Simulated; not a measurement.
Start of a relaxation of PbO (litharge start, 32-atom cell) (held in this type by symmetry, stable or not):

```xyz
32
Lattice="7.9990 0.0000 5.2598 0.0000 7.9990 5.2598 -7.9990 0.0000 5.2598" Properties=species:S:1:pos:R:3 pbc="T T T"
Pb    -3.9995     1.9998     6.4978
Pb     3.9995     5.9993    11.7576
Pb     0.0000     1.9998    11.7576
Pb     0.0000     1.9998     6.4978
Pb     0.0000     5.9993     6.4978
Pb     0.0000     5.9993    11.7576
Pb     3.9995     1.9998     6.4978
Pb    -3.9995     5.9993    11.7576
Pb     5.9993     0.0000     4.0218
Pb    -1.9998     3.9995     9.2816
Pb     1.9998     0.0000     4.0218
Pb    -5.9993     0.0000     4.0218
Pb     1.9998     3.9995     9.2816
Pb     1.9998     3.9995     4.0218
Pb    -1.9998     0.0000     4.0218
Pb    -1.9998     3.9995     4.0218
O     -1.9998     1.9998     5.2598
O     -1.9998     5.9993     5.2598
O     -5.9993     1.9998     5.2598
O      1.9998     1.9998     5.2598
O      1.9998     5.9993     5.2598
O      1.9997     5.9993    10.5196
O      5.9993     1.9998     5.2598
O     -1.9997     5.9993    10.5196
O     -3.9995     0.0000     5.2598
O     -3.9995     3.9995     5.2598
O      0.0000     0.0000     0.0000
O      0.0000     0.0000     5.2598
O      0.0000     3.9995     5.2598
O      0.0000     3.9995    10.5196
O      3.9995     0.0000     5.2598
O      3.9995     3.9995     5.2598
```

Calculation: PBE+D3(BJ) (plane waves to 420 eV, PAW). Scalar-relativistic, without spin–orbit coupling; the geometry lies near a switch of the D3 term's coordination numbers. Its k-point mesh 3×3×3, Fermi–Dirac width 0.01 eV.

Held fixed: nothing of the cell; free forces relaxed under 0.03 eV/Å.

Question: What does it relax into, and how much energy is released?

Answer: The energy falls by 0.221 eV, and the end has space group P4/nmm, which the start had and the run cannot lower.

```xyz
32
Lattice="8.0565 0.0000 5.0426 0.0000 8.0565 5.0426 -8.0565 0.0000 5.0426" Properties=species:S:1:pos:R:3 pbc="T T T"
Pb    -4.0283     2.0141     6.2328
Pb     4.0283     6.0424    11.2754
Pb     0.0000     2.0141    11.2754
Pb     0.0000     2.0141     6.2328
Pb     0.0000     6.0424     6.2328
Pb     0.0000     6.0424    11.2754
Pb     4.0283     2.0141     6.2328
Pb    -4.0283     6.0424    11.2754
Pb     6.0424     0.0000     3.8524
Pb    -2.0141     4.0283     8.8950
Pb     2.0141     0.0000     3.8524
Pb    -6.0424     0.0000     3.8524
Pb     2.0141     4.0283     8.8950
Pb     2.0141     4.0283     3.8524
Pb    -2.0141     0.0000     3.8524
Pb    -2.0141     4.0283     3.8524
O     -2.0141     2.0141     5.0426
O     -2.0141     6.0424     5.0426
O     -6.0424     2.0141     5.0426
O      2.0141     2.0141     5.0426
O      2.0141     6.0424     5.0426
O      2.0141     6.0424    10.0852
O      6.0424     2.0141     5.0426
O     -2.0141     6.0424    10.0852
O     -4.0283     0.0000     5.0426
O     -4.0283     4.0283     5.0426
O      0.0000     0.0000     0.0000
O      0.0000     0.0000     5.0426
O      0.0000     4.0283     5.0426
O      0.0000     4.0283    10.0852
O      4.0283     0.0000     5.0426
O      4.0283     4.0283     5.0426
```
